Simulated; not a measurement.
Start from Nb₃Sn in the A15 (Cr3Si type) structure (space group Pm-3n, No. 223).

```
CELL_PARAMETERS angstrom
      5.25857     0.00000     0.00000
      0.00000     5.25857     0.00000
      0.00000     0.00000     5.25857
ATOMIC_POSITIONS crystal
  Nb 0.25000 0.00000 0.50000
  Nb 0.75000 0.00000 0.50000
  Nb 0.00000 0.50000 0.25000
  Nb 0.00000 0.50000 0.75000
  Nb 0.50000 0.25000 0.00000
  Nb 0.50000 0.75000 0.00000
  Sn 0.00000 0.00000 0.00000
  Sn 0.50000 0.50000 0.50000
```

Cartesian axes are those of the cell as printed.

Level of theory: PBEsol, PAW, 420 eV (spin-orbit coupling left out).

Base values:

- Pressure: 0.0 GPa
- Shortest interatomic distance: 2.629 Å
- Band gap: zero

The change: biaxial strain +2.55 %, plane normal [111], relaxed out of plane (Cartesian); in-plane vectors clamped, the third vector and the atoms free.

Q: What does the calculation give for the pressure after the change?

A: The pressure (mean of the normal stresses, compression positive) goes from zero to -2.4 GPa.

Q: What does the calculation give for the shortest interatomic distance after the change?

A: The shortest interatomic distance goes up by 0.020 Å, from 2.629 Å to 2.649 Å.

Q: Predict the new electronic free energy (Fermi-Dirac smearing of 0.05 eV) relative to the base.

A: The electronic free energy increases by 8.3 meV/atom.

Q: Estimate the effect on the band gap.

A: The band gap is still zero.

Without a gap, meshes like the base's 9×9×9 leave anisotropic stresses uncertain by several tenths of a GPa, and small strain energies with them. No phonon test of stability was made. The final runs are not spin-polarised.
